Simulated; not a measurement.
Worked example: relaxation of cell and atoms of Cs2BiAuBr6 (Fm-3m, 10 atoms in the cell).

Level of theory: LDA (PW92), default PAW files made with PBE (plane waves).

```xyz
10
Lattice="0.0000 5.6218 5.6218 5.6218 0.0000 5.6218 5.6218 5.6218 0.0000" Properties=species:S:1:pos:R:3 pbc="T T T"
Cs     2.8109     2.8109     2.8109
Cs     8.4327     8.4327     8.4327
Au     5.6218     5.6218     5.6218
Bi     0.0000     0.0000     0.0000
Br     2.8210     5.6218     5.6218
Br     8.4226     5.6218     5.6218
Br     5.6218     2.8210     5.6218
Br     5.6218     8.4226     5.6218
Br     5.6218     5.6218     2.8210
Br     5.6218     5.6218     8.4226
```

Reference input (self-consistent single point, DFT, LDA (PW92), plane waves, default PAW files made with PBE): basis.ecutwfc = 420 eV; kpoints.mp_grid.grid = 5 5 5; hamiltonian.xc = lda; hamiltonian.pseudopotentials = {kind: paw} (the program's default PAW files); scf.occupations.method = cold; scf.occupations.width = 0.1 eV. This run's input differs from it in these lines:

```diff
@@ -26,2 +26,4 @@
   occupations: { method: cold, width: 0.1 }
+relax:
+  cell: {}
 output:
```

Log, with long lists cut:

```
   [... SCF lines of the steps left out ...]
relax step   1: F+E_penalty+E_count = -52133.66674514 eV  Δ(F+E_penalty+E_count) = +0.000e0 eV  max|allowed force component| = 3.896e-1 eV/Å  Δτ_max = 0.0000 Å  P = -1.664 GPa  Ω = 355.355 Å³  (12 SCF iters, dr2 threshold 1.00e-7 eV, accepted)
relax step   2: F+E_penalty+E_count = -52133.85501520 eV  Δ(F+E_penalty+E_count) = -1.883e-1 eV  max|allowed force component| = 4.626e-2 eV/Å  Δτ_max = 0.0514 Å  P = -0.645 GPa  Ω = 339.855 Å³  energy of the carried Pulay correction = +1.887e-3 eV  [...]
   [... lines left out ...]
relax step   4: F+E_penalty+E_count = -52133.87028131 eV  Δ(F+E_penalty+E_count) = -3.056e-3 eV  max|allowed force component| = 2.379e-3 eV/Å  Δτ_max = 0.0005 Å  P = -0.013 GPa  Ω = 333.424 Å³  energy of the carried Pulay correction = +2.695e-3 eV  [...]
relax step   5: F+E_penalty+E_count = -52133.86739965 eV  Δ(F+E_penalty+E_count) = +2.882e-3 eV  max|allowed force component| = 2.381e-3 eV/Å  Δτ_max = 0.0000 Å  P = -0.011 GPa  Ω = 333.424 Å³  stress off target by 1.12e-2 GPa  SCF on the basis [...]
basis re-selected at this cell: Δ(F+E_penalty+E_count) = +2.882e-3 eV, ΔP = +0.002 GPa vs the last step
the relaxation is at rest under the 48 symmetry operations that the run kept from its start: a minimum is not shown …
Stability not checked (fill_not_monotonic)
Free energy (F): -52133.867399 eV
F+E_penalty+E_count: -52133.867400 eV  (lagrangian_ev)
   [... lines left out ...]
Fermi energy:    5.561876 eV
Smearing:        width narrowed from 0.1000 eV (input) to 0.0367 eV after iteration 11, whose occupations did not sum to the number of electrons (Fermi level …
  cell:  # Å, volume = 333.4240 Å³
   [... lines left out ...]
    - { symbol: Br, position: [0.25612261664349173, 0.7438773833565082, 0.2561226166434918] }
    - { symbol: Br, position: [0.7438773833565082, 0.2561226166434918, 0.7438773833565082] }
    - { symbol: Br, position: [0.25612261664349173, 0.25612261664349173, 0.7438773833565082] }
    - { symbol: Br, position: [0.7438773833565082, 0.7438773833565082, 0.2561226166434918] }
```

The run converged. 

Summary of the result:
Free energy E − TS (on the zero of these files): -52133.8674 eV
Top of the valence band (on the code's own zero): 5.40 eV
Gap on the k-point mesh: 0.28 eV
Pressure: -0.01 GPa
Largest force (vector length): 0.002 eV/Å
Final cell: a = b = c = 7.7834 Å, α = β = γ = 60.00°
Final volume per atom: 33.34 Å³
Relaxation steps: 5

The starting cell was generated: these elements placed on a structure prototype, without a prior relaxation; it need not be a known phase or ordering of this composition. Spin-orbit coupling is off. The relaxation keeps the symmetry of its start, so its end need not be a minimum. The program's pressure includes its estimate of the finite-basis (Pulay) stress.

Cost on one core of a shared machine: roughly 3 min.

Keys are those of the program.
